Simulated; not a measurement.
We consider 1T (CdI2-type) CoBr2, described by PBEsol-D3(BJ) (PAW). At this level an interatomic distance lies near a switch of the dispersion term, which can move the cell.

Run with plane-wave cutoff 520 eV, 18×18×10 k mesh (along the axes of the cell as run), Fermi–Dirac smearing 0.05 eV, spin-polarised with parallel moments, scalar-relativistic PAW data made under PBE.

The cell is scaled about the volume at which its relaxation ended (third row), which is only a local minimum:

Shape and atoms are relaxed at each volume.

```csv
V (Å³/atom),P (GPa),moment (μB per cell of 3 atoms),c (Å),a (Å)
20.728,1.32,2.87,5.735,3.539
21.160,0.60,2.91,5.803,3.554
21.592,-0.01,2.93,5.875,3.568
22.024,-0.51,2.95,5.947,3.582
22.456,0.16,2.99,5.886,3.635
```

Note: the magnetic order was assumed, not searched for or taken from measurement; the volume lies 10 % below that of the published cell; the last row lies on another solution than the first four, with longer a, shorter c and a slightly lower energy than the third row, so the jump in pressure there is a change of state and no smooth response to volume, and no single equation of state fits all five rows; functionals without U or exact exchange can leave correlated insulators metallic, so the missing gap need not be real.
